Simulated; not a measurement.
Neutral vacancies and substitutions in the top plane and in the middle of a thin slab of the 1x1 (111) surface of fcc Au (the real clean face reconstructs), one in a 3x3 cell. Formation energies count from the elements' reference phases (gases for N, O, F, Cl, S8 for S). A negative difference means that the defect prefers the surface. The slab has four planes, the bottom one held fixed, so its middle lies right beneath a face and isn't bulk-like. Mo was run without spin polarisation, so a moment on it is left out; Ni at the surface was started with a moment and lost it.

Computed with PBE (plane waves to 420 eV, PAW).

```json
[
 {"defect": "Ag on Au", "at the surface (eV)": "-0.12", "in the middle (eV)": "-0.24", "surface − middle (eV)": "0.13"},
 {"defect": "Al on Au", "at the surface (eV)": "[?]", "in the middle (eV)": "-1.05", "surface − middle (eV)": "[?]"},
 {"defect": "Co on Au", "at the surface (eV)": "1.23", "in the middle (eV)": "0.84", "surface − middle (eV)": "0.38"},
 {"defect": "Cu on Au", "at the surface (eV)": "0.27", "in the middle (eV)": "-0.08", "surface − middle (eV)": "0.35"},
 {"defect": "Mn on Au", "at the surface (eV)": "0.09", "in the middle (eV)": "-0.37", "surface − middle (eV)": "0.46"},
 {"defect": "Mo on Au", "at the surface (eV)": "2.20", "in the middle (eV)": "1.68", "surface − middle (eV)": "0.52"},
 {"defect": "Ni on Au", "at the surface (eV)": "[?]", "in the middle (eV)": "0.34", "surface − middle (eV)": "[?]"},
 {"defect": "Pt on Au", "at the surface (eV)": "[?]", "in the middle (eV)": "0.10", "surface − middle (eV)": "[?]"},
 {"defect": "Ru on Au", "at the surface (eV)": "2.00", "in the middle (eV)": "1.54", "surface − middle (eV)": "0.46"},
 {"defect": "Sn on Au", "at the surface (eV)": "-0.71", "in the middle (eV)": "-0.34", "surface − middle (eV)": "-0.37"},
 {"defect": "Ta on Au", "at the surface (eV)": "0.88", "in the middle (eV)": "0.21", "surface − middle (eV)": "0.66"},
 {"defect": "Ti on Au", "at the surface (eV)": "-0.44", "in the middle (eV)": "-1.10", "surface − middle (eV)": "0.66"},
 {"defect": "W on Au", "at the surface (eV)": "[?]", "in the middle (eV)": "2.25", "surface − middle (eV)": "[?]"},
 {"defect": "Au vacancy", "at the surface (eV)": "0.51", "in the middle (eV)": "0.15", "surface − middle (eV)": "0.36"}
]
```

Problem. Complete the blanks.

Solution. 
- Al on Au, at the surface (eV): -0.69
- Al on Au, surface − middle (eV): 0.36
- Ni on Au, at the surface (eV): 0.72
- Ni on Au, surface − middle (eV): 0.38
- Pt on Au, at the surface (eV): 0.30
- Pt on Au, surface − middle (eV): 0.19
- W on Au, at the surface (eV): 2.76
- W on Au, surface − middle (eV): 0.51
